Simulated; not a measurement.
A set of cells, compared by their work function (top / bottom face where they differ).

Cell A: a slab of Ru (hcp, P6₃/mmc) cut along (0001), 6 atoms, hexagonal cell of 2.72 Å (6.4 Å²), symmetry P-3m1 within 0.02 Å, 10.6 Å thick under 16 Å of vacuum, in-plane vectors held at the crystal's; planes from bottom to top: Ru × 6; all atoms within 0.5 Å of the crystal's sites, in a cell too small to show a reconstruction; spin state with PBE: run without spin, k-point mesh 20×20×1.
```yaml
crystal:
  lattice:
    - [2.72180, 0.00000, 0.00000]
    - [-1.36090, 2.35714, 0.00000]
    - [0.00000, 0.00000, 26.77692]
  atoms:
    - { symbol: Ru, position: [0.33333, 0.66667, 0.30230] }
    - { symbol: Ru, position: [0.00000, 0.00000, 0.37925] }
    - { symbol: Ru, position: [0.33333, 0.66667, 0.45950] }
    - { symbol: Ru, position: [0.00000, 0.00000, 0.54050] }
    - { symbol: Ru, position: [0.33333, 0.66667, 0.62075] }
    - { symbol: Ru, position: [0.00000, 0.00000, 0.69770] }
```

Cell B: a stack of composition Mo3Ru24S6 built on Ru (hcp, P6₃/mmc) (0001), with 24 atoms on that crystal's sites, 33 atoms, hexagonal cell of 5.44 Å (25.7 Å²), symmetry P3 within 0.02 Å, 16.1 Å thick under 16 Å of vacuum, in-plane vectors held at the crystal's, which may strain the added film; planes from bottom to top: Ru4 × 6 | S3 | Mo3 | S3; spin state with PBE: run without spin, k-point mesh 8×8×1.
```
CELL_PARAMETERS angstrom
      5.44359     0.00000     0.00000
     -2.72180     4.71429     0.00000
      0.00000     0.00000    32.29374
ATOMIC_POSITIONS crystal
  Ru 0.16623 0.33290 0.25174
  Ru 0.66667 0.33333 0.25166
  Ru 0.66710 0.83333 0.25174
  Ru 0.16667 0.83377 0.25174
  Ru 0.00000 0.00000 0.31534
  Ru 0.49996 0.99982 0.31556
  Ru 0.49986 0.50004 0.31556
  Ru 0.00018 0.50014 0.31556
  Ru 0.16687 0.33373 0.38224
  Ru 0.66667 0.33333 0.38193
  Ru 0.66627 0.83313 0.38224
  Ru 0.16687 0.83313 0.38224
  Ru 0.00000 0.00000 0.44840
  Ru 0.49884 0.00015 0.44895
  Ru 0.50131 0.50116 0.44895
  Ru 0.99985 0.49869 0.44895
  Ru 0.17083 0.33209 0.51569
  Ru 0.66667 0.33333 0.51509
  Ru 0.66791 0.83874 0.51569
  Ru 0.16126 0.82917 0.51569
  Ru 0.00000 0.00000 0.57866
  Ru 0.48483 0.99742 0.58002
  Ru 0.51259 0.51517 0.58002
  Ru 0.00258 0.48741 0.58002
  Mo 0.00000 0.00000 0.69962
  S  0.32837 0.99971 0.75001
  S  0.34801 0.00122 0.65136
  Mo 0.33333 0.66667 0.70191
  S  0.67134 0.67163 0.75001
  S  0.65321 0.65199 0.65136
  Mo 0.66667 0.33333 0.70202
  S  0.00029 0.32866 0.75001
  S  0.99878 0.34679 0.65136
```

All numbers come from an electronic-structure code, plane waves with PAW, its PAW set soft_1, cutoff 420 eV, 500 eV for r2SCAN. The structures are at rest with PBE, within the held lattices; other levels are single points on them. Neutral cells; Fermi-Dirac smearing of at most 0.10 eV in the solids, energies taken to zero width. The lattices are those relaxed with PBE or held as stated, so at other levels the solids can be strained, which adds to the spread. Larger cells are relaxed from a start prepared with the learned potential CHGNet, on a coarser mesh till forces fall under 0.03 eV/Å, which some starts already meet. The structures are the rest points that the relaxations reached, not proven lowest. The d electrons get no Hubbard U. Values are for these cell sizes. The runs are scalar-relativistic, without spin-orbit coupling. A dispersion term ran beside these levels; it doesn't touch the electrons. Vacuum level less Fermi level; the slabs are metallic.

Q: Give the work function (top / bottom face where they differ) (eV) at the level r2SCAN, cell by cell.

A: 
| cell | r2SCAN |
|---|---|
| A | 5.00 |
| B | 4.84 / 5.00 |

With r2SCAN the top face's value of A exceeds that of B by 0.16 eV.

Q: How do the other levels compare?

A: 
| cell | PBE |
|---|---|
| A | 4.99 |
| B | 4.77 / 4.99 |

With PBE the top face's value of A exceeds that of B by 0.22 eV.
